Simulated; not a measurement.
Consider HfO2 in the fluorite structure (space group Fm-3m, No. 225; a = 5.098 Å). Axes: x, y, z lie along the cube axes.

Calculations: PBE, no SOC, earlier PAW set.

Modification: uniaxial strain ε_yy = +0.79 %, all other strain components held at zero, atoms relaxed at fixed cell.

Problem. Predict the stress tensor and what it implies for the stiffness.

Solution. Stress of the strained cell less that of the base (GPa, compression positive):
```
  -0.73    0.00    0.00
   0.00   -4.24    0.00
   0.00    0.00   -0.73
```

Then −Δσ_ii/ε with ε = 0.0079 gives relaxed-ion elastic constants: C22 ≈ 537 GPa, C12 ≈ 93 GPa and C23 ≈ 93 GPa.

Stability against distortions was not tested. This is not the structure that HfO2 has at room temperature and ambient pressure.
